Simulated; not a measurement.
The reference is a 16-atom supercell of NbN in the rock salt structure (space group Fm-3m, No. 225; a = 4.411 Å) at its relaxed geometry.

All numbers come from r2SCAN, PAW, 500 eV (no SOC).

Before the change:

| Item | Value |
|---|---|
| Pressure | 0.1 GPa |
| Mean distance from the defect site to its nearest host atoms | 2.21 Å |

The change: a neutral Ti on a Nb site, atoms relaxed at fixed cell, starting from a slightly rattled geometry.

### Question
Estimate the effect on the pressure.

### Answer
The pressure falls by 4.03 GPa (0.1 GPa → -4.0 GPa).

### Question
What does the calculation give for the largest displacement of a host atom from its site in the perfect cell after the change?

### Answer
The largest displacement of a host atom from its site in the perfect cell is 0.21 Å.

### Question
What does the calculation give for the mean distance from the defect site to its nearest host atoms after the change?

### Answer
The mean distance from the defect site to its nearest host atoms falls by 0.042 Å to 2.16 Å.

In so small a cell the defect repeats every few ångströms: this is an ordered compound, not a dilute defect. All final runs are without spin polarisation. The defect cell is not spin-polarised.
